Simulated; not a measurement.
Consider the following.

```xyz
3
Lattice="3.5593 0.0000 0.0000 -1.7796 3.0824 0.0000 0.0000 0.0000 4.3879" Properties=species:S:1:pos:R:3 pbc="T T T"
Pt     0.0000     0.0000     0.0000
S      1.7796     1.0275     3.1988
S      0.0000     2.0550     1.1890
```

Calculation: r2SCAN, rigid bands (plane waves, PAW, scalar-relativistic). Condition of this run: functional r2SCAN on the same cell. How the cell was made: cell and atoms relaxed with PBEsol+d3bj.

**Question.** Is this a good metal at this level?

**Answer.** No. No gap is resolved, and few carriers conduct, as in a semimetal or a zero-gap semiconductor. N(E_F) = 0.113 states/eV a cell at 300 K and the Drude plasma energy along the best axis is 1.22 eV, against 9 to 13 eV for Cu, Ag and Al at such levels.

Spin-orbit coupling is left out; it can open or close a small gap.

The crystal is layered PtS2 (P-3m1), with its layers closer together than in the measured crystal, which is a semiconductor. r2SCAN finds this PBEsol+d3bj cell under a pressure of 8.5 GPa. Such a short layer spacing can close the gap, so the result holds for this compressed cell, not for PtS2 at ambient pressure.
